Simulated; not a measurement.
## The (210) surface of bcc Nb in its 1x1 cell, outermost plane spacing 0.74 Å in the ideal cut

These are PBE (plane waves to 420 eV, PAW) values and carry that method's errors.

Model: 15-atom slab, 10.4 Å thick at the start (thin: gaps and levels are the slab's own), 11x5x1 mesh, Fermi-Dirac 0.1 eV, dipole correction, all atoms relaxed; held to the start's symmetry, so lower structures may exist; no spin, no spin-orbit, no U.

The surface energy (mean of both faces) is 2.26 J/m^2 and the surface energy before relaxation is 2.46 J/m². The work function of the top face is 3.92 eV. The energy released by relaxation is 0.59 eV and the cost is about 16 core-minutes (a rough figure).
